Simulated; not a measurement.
Base system: ZrSiO4 (space group I4_1/amd, No. 141; a = 6.6163 Å, c = 5.9767 Å). Axes: x, y, z lie along a, b, c of the conventional cell.

The values are results of plane-wave PAW DFT at the PBEsol level (unnamed code 420 eV), without spin-orbit coupling, not measurements.

For the base:

| Item | Result |
|---|---|
| Pressure | 0.00 GPa |

Perturbation: tensor shear ε_yz = +1.74 % (engineering shear γ = 0.0348), atoms relaxed at fixed cell.

Question: What does the calculation give for the pressure after the change?

Answer: The pressure (mean of the normal stresses, compression positive) goes from zero to 0.11 GPa.

Question: How does this affect the largest internal atomic displacement?

Answer: The largest internal atomic displacement comes out as 0.024 Å.

The cells carry an imposed strain or load. Whether these cells are dynamically stable was not tested.
